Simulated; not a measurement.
# MgS: response to strain

Start from MgS in the rock salt structure (space group Fm-3m, No. 225).

```xyz
2
Lattice="0.0000 2.6148 2.6148 2.6148 0.0000 2.6148 2.6148 2.6148 0.0000" Properties=species:S:1:pos:R:3 pbc="T T T"
S      0.0000     0.0000     0.0000
Mg     2.6148     2.6148     2.6148
```

Cartesian axes are those of the cell as printed.

Strains are applied to the cell and any free atomic positions relax; under biaxial strain the out-of-plane vector relaxes too; under stress the whole cell relaxes.

Computed with PBE, no spin-orbit coupling.

| case | space group | smallest direct gap | shortest interatomic distance | band gap |
|---|---|---|---|---|
| base | Fm-3m (No. 225) | 3.60 eV | 2.615 Å | 2.76 eV |
| biaxial strain +2.28 %, plane normal [001], relaxed out of plane | I4/mmm (No. 139) | 3.31 eV | 2.581 Å | 2.54 eV |
| biaxial strain −1.39 %, plane normal [110], relaxed out of plane | Immm (No. 71) | 3.64 eV | 2.579 Å | 2.63 eV |
| biaxial strain −0.81 %, plane normal [111], relaxed out of plane | R-3m (No. 166) | 3.66 eV | 2.604 Å | 2.74 eV |
| isotropic strain −0.35 % | Fm-3m (No. 225) | 3.69 eV | 2.606 Å | 2.78 eV |
| tensor shear ε_yz = +0.33 % | Immm (No. 71) | 3.57 eV | 2.615 Å | 2.73 eV |
| tensor shear ε_xy = −1.11 % | Immm (No. 71) | ? | 2.615 Å | ? |
| tensor shear ε_xz = +2.51 % | Immm (No. 71) | 3.33 eV | 2.615 Å | 2.43 eV |
| uniaxial stress, 3 GPa tension along z | I4/mmm (No. 139) | 3.38 eV | 2.598 Å | 2.58 eV |
| tensor shear ε_yz = +3.88 % | Immm (No. 71) | 3.14 eV | 2.615 Å | 2.19 eV |

What belongs in the blanks?


- tensor shear ε_xy = −1.11 %, smallest direct gap: 3.50 eV
- tensor shear ε_xy = −1.11 %, band gap: 2.64 eV

Beyond what the load breaks, stability against distortions was not tested.
